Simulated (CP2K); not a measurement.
CP2K run on SiOs (P2_13, 8 atoms in the cell): self-consistent single point.

Computed with LDA (Pade form), GPW, DZVP-MOLOPT-SR-GTH basis, GTH-PADE potentials (GTH_POTENTIALS) (CP2K 2026.2).

```xyz
8
Lattice="4.7660 0.0000 0.0000 0.0000 4.7660 0.0000 0.0000 0.0000 4.7660" Properties=species:S:1:pos:R:3 pbc="T T T"
Si     0.7852     1.5978     3.1682
Si     1.5978     3.1682     0.7852
Si     3.1682     0.7852     1.5978
Si     3.9807     3.9807     3.9807
Os     4.1806     2.9684     1.7976
Os     2.9684     1.7976     4.1806
Os     1.7976     4.1806     2.9684
Os     0.5854     0.5854     0.5854
```

Reference input (self-consistent single point, DFT LDA (Pade form), GPW, DZVP-MOLOPT-SR-GTH basis, GTH-PADE potentials (GTH_POTENTIALS)): CUTOFF = 500 Ry; REL_CUTOFF = 40 Ry; KPOINTS/SCHEME = MONKHORST-PACK 6 6 6; GAMMA_CENTERED = T; XC_FUNCTIONAL = PADE; Si/BASIS_SET = DZVP-MOLOPT-SR-GTH-q4; Si/POTENTIAL = GTH-PADE-q4; Os/BASIS_SET = DZVP-MOLOPT-SR-GTH-q16; Os/POTENTIAL = GTH-PADE-q16; METHOD = GPW; EPS_DEFAULT = 1e-11; NGRIDS = 5. This run's input differs from it in these lines:

```diff
@@ -36,4 +36,3 @@
     &KPOINTS
-      SCHEME MONKHORST-PACK 6 6 6
-      GAMMA_CENTERED T
+      SCHEME MONKHORST-PACK 3 3 3
     &END KPOINTS
```

Output, abridged:

```
 SCF WAVEFUNCTION OPTIMIZATION

  Step     Update method      Time    Convergence         Total energy    Change
     1 NoMix/Diag. 0.30E+00      -     1.20597417      -385.7168172298 -3.86E+02
     2 Broy./Diag. 0.30E+00      -     0.01163719      -382.9472718675  2.77E+00
     3 Broy./Diag. 0.30E+00      -     0.04025795      -383.3153447246 -3.68E-01
     4 Broy./Diag. 0.30E+00      -     0.00339269      -383.5540419431 -2.39E-01
     5 Broy./Diag. 0.30E+00      -     0.00417425      -383.2889171036  2.65E-01
     6 Broy./Diag. 0.30E+00      -     0.00235350      -383.1982017497  9.07E-02
   [... 5 lines left out ...]
    12 Broy./Diag. 0.30E+00      -     0.00000322      -383.2427429597 -4.16E-06
    13 Broy./Diag. 0.30E+00      -     0.00000012      -383.2427391036  3.86E-06
    14 Broy./Diag. 0.30E+00      -     0.00000015      -383.2427413825 -2.28E-06
    15 Broy./Diag. 0.30E+00      -     7.9525E-09      -383.2427426607 -1.28E-06
  *** SCF run converged in    15 steps ***

  Overlap energy of the core charge distribution:               0.00000000614607
  Self energy of the core charge distribution:               -596.54171351343177
  Core Hamiltonian energy:                                    133.80456829427413
  Hartree energy:                                             122.78014318728729
  Exchange-correlation energy:                                -43.28574063494417

  Total energy:                                              -383.24274266066845

                     Mulliken Population Analysis

 #  Atom  Element  Kind  Atomic population                           Net charge
       1     Si       1          3.969028                              0.030972
       2     Si       1          3.969028                              0.030972
   [... lines left out ...]

 STRESS| Analytical stress tensor [bar]
 STRESS|                        x                   y                   z
 STRESS|      x       -1.81735908966E+05   4.21891332901E-02  -4.90449065750E-03
 STRESS|      y        4.21891332901E-02  -1.81735933448E+05  -1.10232870458E-02
 STRESS|      z       -4.90449065750E-03  -1.10232870458E-02  -1.81735960719E+05
 STRESS| 1/3 Trace                                            -1.81735934378E+05
```

The run converged in 15 iterations. Against the reference run the free energy hardly moves (within 1 meV/atom), the pressure hardly changes (-18.20 to -18.17 GPa), the largest force goes from 0.413 to 0.373 eV/Å and the gap on the mesh stays at 0.659 eV.

The starting cell comes from a database of computed structures (which also holds hypothetical and non-ambient phases and stackings), without a prior relaxation at this level. Spin-orbit coupling is off. Values carry the incompleteness of an atom-centred basis. With a pressure of about -18 GPa the cell is away from its equilibrium volume at this level.

Cost on one core of a shared machine: roughly 60 s.
